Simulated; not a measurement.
**Mg2Si with two functionals, pressure −2 GPa**

Base system: Mg2Si (space group Fm-3m, No. 225; a = 6.365 Å).

(Cell as relaxed with PBE.)

Levels (PAW): PBE (420 eV, without spin-orbit coupling); r2SCAN (500 eV, spin-orbit coupling left out).

Each level relaxes its own structure.

```tsv
base	PBE	r2SCAN
volume per atom	21.49 Å³	21.22 Å³
lattice parameter a	636.5 pm	633.8 pm
band gap	0.22 eV	0.45 eV
```

The change: a negative pressure, −2 GPa.

```csv
quantity,PBE,r2SCAN
lattice parameter a,645.1 pm,…
"valley order (the lowest conduction-band minima on the path, energy above the VBM, named in the base's zone)",X along ⟨100⟩ 0.26 eV; L along ⟨111⟩ 1.09 eV; Γ 1.61 eV,…
electron mass,"0.58 mₑ along k, 0.20 mₑ across (at X)",…
```

**Question.** Predict the r2SCAN column.

**Answer.** 
- lattice parameter a, r2SCAN: 641.7 pm
- valley order (the lowest conduction-band minima on the path, energy above the VBM, named in the base's zone), r2SCAN: X along ⟨100⟩ 0.49 eV; L along ⟨111⟩ 1.60 eV
- electron mass, r2SCAN: 0.56 mₑ along k, 0.20 mₑ across (at X)

PBE's lattice parameter a lies 3.4 pm above r2SCAN's (0.5 %); they order the valleys differently. Neither level is exact; r2SCAN is the comparison here, not a measurement.

Load acts through the strain it causes; cell and atoms are relaxed under it. Masses are band curvatures over ±0.01 Å⁻¹ around the edge. Along k means along the line from Γ to the band edge. Stability against distortions was not tested. The zero or small gap of Mg2Si can change with the level of theory.
